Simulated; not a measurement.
## Report: rutile SiO$_{2}$ (P4_2/mnm), hydrostatic pressure

Cell and atoms are relaxed with PBEsol to each stress (compression positive); bands and masses by PBEsol, rigid bands (plane waves, PAW, scalar-relativistic).

```xyz
6
Lattice="4.1945 0.0000 0.0000 0.0000 4.1945 0.0000 0.0000 0.0000 2.6784" Properties=species:S:1:pos:R:3 pbc="T T T"
Si     0.0000     0.0000     0.0000
Si     2.0973     2.0973     1.3392
O      1.2838     1.2838     0.0000
O      0.8135     3.3810     1.3392
O      2.9107     2.9107     0.0000
O      3.3810     0.8135     1.3392
```

```json
[
 {"stress (GPa)": "-2.00", "ln(V/V₀) (%)": "0.72", "gap (eV)": "5.245", "mean mₑ*": "0.44"},
 {"stress (GPa)": "0", "ln(V/V₀) (%)": "0", "gap (eV)": "5.353", "mean mₑ*": "0.45"},
 {"stress (GPa)": "5.00", "ln(V/V₀) (%)": "-1.68", "gap (eV)": "5.612", "mean mₑ*": "0.46"},
 {"stress (GPa)": "15.00", "ln(V/V₀) (%)": "-4.67", "gap (eV)": "6.102", "mean mₑ*": "0.49"}
]
```

 Masses are conductivity masses at 300 K in electron masses, harmonic means over x, y and z.

**Question.** Estimate the bulk modulus from the two loads next to zero.

**Answer.** B ≈ −Δp/Δln V = 7.00 GPa/2.40 % = 290 GPa (PBEsol), a mean over this interval.

**Question.** How fast does the gap move on either side of zero load?

**Answer.** Under tension, (5.245 − 5.353) eV over -2.00 GPa = 54 meV/GPa, or about -15 eV per unit ln V; under compression, (5.612 − 5.353) eV over 5.00 GPa = 52 meV/GPa, or about -15 eV per unit ln V. The two slopes part by 2 meV/GPa; gaps are resolved to about 0.01 eV, which allows 7 meV/GPa, so these rows don't tell them apart.

Masses are those of dilute carriers in rigid bands with one relaxation time, without polarons. Third decimals of gaps are kept for the arithmetic. Spin-orbit coupling is left out; with elements as light as Si and O it hardly changes the gap or its response. Every relaxation keeps the rutile phase (space group P4_2/mnm under this load), so a transition, a distortion that breaks the symmetry or fracture can't show.

SiO2 (P4_2/mnm) is not the form stable at room temperature and pressure; it is a metastable, high-pressure, high- or low-temperature or hypothetical form.
